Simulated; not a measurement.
Output of an unnamed-code run (abridged):

```
WARN dft: RAYON_NUM_THREADS=1 ignored (pool sized by the plan → 1); use --threads N
Pseudopotentials: kind: paw
Pseudopotential: Nb, paw, valence charge 13
Pseudopotential: As, paw, valence charge 15
Crystal: 16 atoms, lattice volume = 718.314 Å³
Basis set: ecut = 420 eV, 13993 PW (Γ), exchange–correlation on 48×160×240 points (8 copies of the dense FFT grid, shifted against one another)
Bands: 135, of which v1, the nominal top of the filled ones, is band 112 counted from 1 (111 counted from 0)
Symmetry: 4 space group operations
Space group: Pmn21 (ITA 31), of the structure as read, at distance tolerance 9.0e-5 Å
k-points: 10 of 27 (time reversal used)
PAW frozen core: Nb, regenerated for the run's functional, and the local potential with it
PAW frozen core: As, regenerated for the run's functional, and the local potential with it
Initial density: superposition of atomic densities (neutral atoms: chi_scale 0, normalization atom)
Initial wavefunctions: pseudopotential atomic-orbital guess
Eigensolver: davidson
Functional: x = pbesol(κ = 0.804, μ = 0.12345679012345678), c = pbesol(β = 0.046)
SCF iter   1: F=—  HF=-74478.994456 eV  |F-HF|=—  |Δ(HF+E_count)|=         —  Δρ=5.61e-2  dr2=8.57e1  ethr=3.10e-3  ⟨swp⟩=7.7  Hψ=5181  notcnv=0
all-band conjugate gradients solve this SCF's bands
preconditioner: auto → LDOS
SCF iter   2: F=—  HF=-74498.769601 eV  |F-HF|=—  |Δ(HF+E_count)|=    1.98e1  S|Δr|=    0.00e0  Δρ=1.21e-1  dr2=5.14e2  ethr=3.10e-3  ⟨swp⟩=4.0  Hψ=3248  notcnv=0  defer=147  recentre
SCF iter   3: F=—  HF=-74467.619684 eV  |F-HF|=—  |Δ(HF+E_count)|=    3.11e1  S|Δr|=    0.00e0  Δρ=2.61e-2  dr2=1.84e1  ethr=3.10e-3  ⟨swp⟩=4.0  Hψ=3260  notcnv=0  defer=108
SCF iter   4: F=—  HF=-74465.623869 eV  |F-HF|=—  |Δ(HF+E_count)|=    2.00e0  S|Δr|=    0.00e0  Δρ=6.41e-3  dr2=7.32e-1  ethr=3.10e-3  ⟨swp⟩=2.7  Hψ=1933  notcnv=0  defer=125
SCF iter   5: F=—  HF=-74465.569931 eV  |F-HF|=—  |Δ(HF+E_count)|=   5.39e-2  S|Δr|=    0.00e0  Δρ=2.81e-3  dr2=1.51e-1  ethr=3.27e-4  ⟨swp⟩=2.3  Hψ=2071  notcnv=0  defer=115
SCF iter   6: F=—  HF=-74465.561653 eV  |F-HF|=—  |Δ(HF+E_count)|=   8.28e-3  S|Δr|=    0.00e0  Δρ=1.13e-3  dr2=3.02e-2  ethr=6.73e-5  ⟨swp⟩=2.0  Hψ=1588  notcnv=0  defer=115
SCF iter   7: F=—  HF=-74465.562497 eV  |F-HF|=—  |Δ(HF+E_count)|=   8.44e-4  S|Δr|=    0.00e0  Δρ=4.71e-4  dr2=2.85e-3  ethr=1.35e-5  ⟨swp⟩=2.0  Hψ=1425  notcnv=0  defer=115
SCF iter   8: F=—  HF=-74465.563012 eV  |F-HF|=—  |Δ(HF+E_count)|=   5.15e-4  S|Δr|=    0.00e0  Δρ=2.24e-4  dr2=3.90e-4  ethr=1.27e-6  ⟨swp⟩=2.0  Hψ=1560  notcnv=0  defer=115
SCF iter   9: F=—  HF=-74465.563277 eV  |F-HF|=—  |Δ(HF+E_count)|=   2.64e-4  S|Δr|=    0.00e0  Δρ=9.16e-5  dr2=7.74e-5  ethr=1.74e-7  ⟨swp⟩=2.0  Hψ=1656  notcnv=0  defer=115
SCF iter  10: F=—  HF=-74465.563445 eV  |F-HF|=—  |Δ(HF+E_count)|=   1.68e-4  S|Δr|=    0.00e0  Δρ=2.95e-5  dr2=6.53e-6  ethr=3.46e-8  ⟨swp⟩=2.1  Hψ=1996  notcnv=0  defer=115
SCF iter  11: F=—  HF=-74465.563448 eV  |F-HF|=—  |Δ(HF+E_count)|=   3.40e-6  S|Δr|=    0.00e0  Δρ=1.09e-5  dr2=1.89e-6  ethr=2.92e-9  ⟨swp⟩=2.5  Hψ=2095  notcnv=0  defer=115
SCF iter  12: F=—  HF=-74465.563449 eV  |F-HF|=—  |Δ(HF+E_count)|=   4.50e-7  S|Δr|=    0.00e0  Δρ=3.67e-6  dr2=1.23e-7  ethr=8.46e-10  ⟨swp⟩=2.0  Hψ=1631  notcnv=0  defer=115
SCF iter  13: F=-74465.563449 eV  HF=-74465.563449 eV  |F-HF|=4.86e-8  |Δ(HF+E_count)|=   3.04e-8  S|Δr|=    0.00e0  Δρ=1.52e-6  dr2=1.58e-8  ethr=4.46e-11  ⟨swp⟩=14.6  Hψ=6511  notcnv=0
SCF 1 converged in 13 iterations: F = -74465.563449 eV  dr2 = 1.58e-8
SCF converged after 13 iterations
Stability not checked (fill_not_monotonic)
Free energy (F): -74465.563449 eV
Harris-Foulkes:  -74465.563449 eV  (|F-HF|=4.86e-8)
Internal energy: -74465.566079 eV  (E = F + TS)
E sigma→0 (E₀):  -74465.564106 eV
Entropy (-TS):   0.002630 eV (0.164 meV/atom)
Fermi energy:    3.445839 eV
Step filling:    the computed levels leave a gap of 0.0553 eV = 0.6 smearing widths
--- Per-component energies (eV) ---
  E_band       = -4740.154624
  E_kinetic    = 3725.113707
  E_local      = -133581.826025  (includes V_loc(G=0)·N_el)
  E_nonlocal   = -2354.828133
  E_hartree    = 65748.109769
  E_xc         = -1858.007115
  E_vxc        = -2165.760732  (∫ρ·V_xc dr)
  E_paw        = -39983.134343  (= ΣΔE_a)
  E_vpaw       = -1859.061212  (= ΣTr[D̂ρ^β])
  E_aug_tail   = 0.000255  (compensation charges beyond the density's cutoff)
  E_ewald      = 33829.764689
  E_core_change = 9.241118  (= ΣΔE_core)
  E_smearing   = 0.002630  (= −TS)
  E_closure    = -0.000000  (closes the sum)
  Σ components = -74465.563449   (vs F -74465.563449, Δ=0.00e0)
--- Forces (eV/Å), atoms counted from 1 ---
  atom   1  Nb     0.00000000     1.08811057     1.68566828
  atom   2  Nb    -0.00000000    -0.18065568     1.37109034
  atom   3  Nb     0.00000000     0.34558534    -0.70098222
  atom   4  Nb    -0.00000000    -0.39229175     0.21850679
  atom   5  Nb     0.00000000     0.34558534     0.70098222
  atom   6  Nb    -0.00000000    -0.39229175    -0.21850679
  atom   7  Nb     0.00000000     1.08811057    -1.68566828
  atom   8  Nb    -0.00000000    -0.18065568    -1.37109034
  atom   9  As     0.00000000     0.37661668    -0.74782496
  atom  10  As    -0.00000000    -0.13735159    -0.83055370
  atom  11  As    -0.00000000    -0.92396948     0.26223378
  atom  12  As    -0.00000000    -0.17604951     0.45292404
  atom  13  As    -0.00000000    -0.92396948    -0.26223378
  atom  14  As    -0.00000000    -0.17604951    -0.45292404
  atom  15  As     0.00000000     0.37661668     0.74782496
  atom  16  As    -0.00000000    -0.13735159     0.83055370
  max |Σ_I F_I| component: 1.08e-5 eV/Å
--- Stress (GPa, compression-positive) ---
       -6.316649      -0.000000       0.000000
       -0.000000      -6.248232       0.000000
        0.000000       0.000000      -3.578781
  P = ⅓ Tr σ = -5.3812 GPa (-53.812 kbar)
  The stress holds the Pulay correction. Without it, at fixed plane waves, as pw.x and ABINIT print it: P = -5.3896 GPa
--- Band table (eV; the first three rows and the last of 10) ---
  k-point 0: bands = ["-51.8788", "-51.8788", "-51.7882", "-51.7882", "-51.5588", "-51.5583", "-51.4277", "-51.4272", "-32.0326", "-32.0325", "-32.0261", "-32.0260", "-32.0210", "-32.0208", "-32.0198", "-32.0190", "-32.0020", "-32.0020", "-31.9975", [...]
  k-point 1: bands = ["-51.8788", "-51.8788", "-51.7882", "-51.7882", "-51.5587", "-51.5584", "-51.4276", "-51.4274", "-32.0326", "-32.0325", "-32.0260", "-32.0260", "-32.0210", "-32.0209", "-32.0196", "-32.0192", "-32.0020", "-32.0020", "-31.9974", [...]
  k-point 2: bands = ["-51.8778", "-51.8778", "-51.7872", "-51.7872", "-51.5577", "-51.5573", "-51.4266", "-51.4262", "-32.0327", "-32.0326", "-32.0255", "-32.0255", "-32.0213", "-32.0211", "-32.0199", "-32.0193", "-32.0018", "-32.0017", "-31.9979", [...]
  k-point 9: bands = ["-51.8707", "-51.8707", "-51.7799", "-51.7799", "-51.5497", "-51.5497", "-51.4184", "-51.4183", "-32.0335", "-32.0335", "-32.0236", "-32.0236", "-32.0221", "-32.0220", "-32.0213", "-32.0213", "-32.0004", "-32.0003", "-31.9986", [...]
```

The structure:

```
CELL_PARAMETERS angstrom
      3.50121     0.00000     0.00000
      0.00000    11.92816     0.00000
      0.00000     0.00000    17.19980
ATOMIC_POSITIONS crystal
  Nb 0.50000 0.99972 0.34884
  Nb 0.00000 0.24972 0.34884
  Nb 0.00000 0.49972 0.44962
  Nb 0.50000 0.74972 0.44962
  Nb 0.50000 0.99972 0.55038
  Nb 0.00000 0.24972 0.55038
  Nb 0.00000 0.49972 0.65116
  Nb 0.50000 0.74972 0.65116
  As 0.00000 0.91728 0.44962
  As 0.50000 0.16728 0.44962
  As 0.50000 0.41728 0.34884
  As 0.00000 0.66728 0.34884
  As 0.00000 0.91728 0.65116
  As 0.50000 0.16728 0.65116
  As 0.50000 0.41728 0.55038
  As 0.00000 0.66728 0.55038
```

Problem. Write an input that gives this output.

Solution. Other spellings and defaults could give the same log, and not every line can be read from it. The input that was run (DFT, PBEsol, plane waves, PAW files made with PBE):

Unnamed-code input:
```yaml
crystal:
  lattice:
    - [3.50120500, 0.00000000, 0.00000000]
    - [0.00000000, 11.92816100, 0.00000000]
    - [0.00000000, 0.00000000, 17.19980000]
  atoms:
    - { symbol: Nb, position: [0.50000000, 0.99972000, 0.34884100] }
    - { symbol: Nb, position: [0.00000000, 0.24972000, 0.34884100] }
    - { symbol: Nb, position: [0.00000000, 0.49972000, 0.44961600] }
    - { symbol: Nb, position: [0.50000000, 0.74972000, 0.44961600] }
    - { symbol: Nb, position: [0.50000000, 0.99972000, 0.55038400] }
    - { symbol: Nb, position: [0.00000000, 0.24972000, 0.55038400] }
    - { symbol: Nb, position: [0.00000000, 0.49972000, 0.65115900] }
    - { symbol: Nb, position: [0.50000000, 0.74972000, 0.65115900] }
    - { symbol: As, position: [0.00000000, 0.91728000, 0.44961600] }
    - { symbol: As, position: [0.50000000, 0.16728000, 0.44961600] }
    - { symbol: As, position: [0.50000000, 0.41728000, 0.34884100] }
    - { symbol: As, position: [0.00000000, 0.66728000, 0.34884100] }
    - { symbol: As, position: [0.00000000, 0.91728000, 0.65115900] }
    - { symbol: As, position: [0.50000000, 0.16728000, 0.65115900] }
    - { symbol: As, position: [0.50000000, 0.41728000, 0.55038400] }
    - { symbol: As, position: [0.00000000, 0.66728000, 0.55038400] }
basis:
  ecutwfc: 420.0
kpoints:
  mp_grid: { grid: [9, 3, 1] }
hamiltonian:
  xc: pbesol
  pseudopotentials: { paw: { folder: ./paw }, kind: paw }
scf:
  occupations: { method: methfessel_paxton, width: 0.1 }
output:
  forces: true
  eigenvalues: true
  stress: true
```

The starting cell comes from a database of computed structures (which also holds hypothetical and non-ambient phases and stackings), without a prior relaxation at this level. The slab is cut from that crystal, and its faces are unrelaxed. Its lattice was rescaled in the plane by a random factor within 2.5 % of one. Spin polarisation is off. Forces in this geometry exceed 1 eV/Å.

The unnamed code is a quantum-chemistry and plane-wave program.
